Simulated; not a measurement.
A calculation on TiO2 (I4₁/amd, No. 141, 6 atoms in the cell; start mp-34688; metastable phase) returned lattice constant a 3.787 Å, lattice parameter c 9.573 Å, cohesive energy 7.11 eV/atom.

**Question.** Which level of theory produced these numbers?
(A) PBE
(B) PBE-D3(BJ)
(C) r²SCAN
(D) PBEsol

**Answer.** B, PBE-D3(BJ)

The others give: PBE 3.799 Å, 9.701 Å, 6.89 eV/atom; r²SCAN 3.778 Å, 9.584 Å, 6.78 eV/atom; PBEsol 3.770 Å, 9.552 Å, 7.34 eV/atom.

Unless a cell is named, each level is at its own relaxed cell (PBE 11.67, PBE-D3(BJ) 11.44, PBEsol 11.31, r²SCAN 11.40 Å³/atom).

Caveats: the relaxation could not lower the start's symmetry, so the cell can be a saddle point above a distorted one (PBE, r²SCAN, PBEsol, PBE-D3(BJ)). The program's density-functional and Hartree–Fock values are scalar-relativistic unless marked +SOC, with PAW data made under PBE.

A start named mp-… is a Materials Project structure, which need not be a measured phase.
